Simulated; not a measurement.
The parent structure is Ti in the hcp (Mg type) structure (space group P6_3/mmc, No. 194; a = 2.940 Å, c = 4.654 Å; relaxed with 0.1 eV smearing). Axes: x lies along a and z along c of the hexagonal cell.

Level of theory: DFT with PBE, PAW potentials and a 420 eV plane-wave cutoff, no spin-orbit coupling.

One change was made to it. Results:

The pressure goes from zero to 1.8 GPa; the energy rises by 2.6 meV/atom.

Problem. Which change produced these results?
A. uniaxial strain ε_zz = −1.57 %
B. biaxial strain +4.03 %, plane normal [001]
C. biaxial strain −2.47 %, plane normal [001]

Solution. A, uniaxial strain ε_zz = −1.57 %. The in-plane cell is held fixed under the uniaxial strain, while the cell height is relaxed under the biaxial strains. The volume per atom therefore drops by the same 1.57 % as the height (17.42 Å³ → 17.14 Å³). For comparison, the pressure in the other runs: biaxial strain +4.03 %, plane normal [001] gives -4.5 GPa; biaxial strain −2.47 %, plane normal [001] gives 3.4 GPa.

Relaxations keep the symmetry of their start, so a distortion to a lower symmetry or another phase is not found. Run without spin polarisation: Ti.
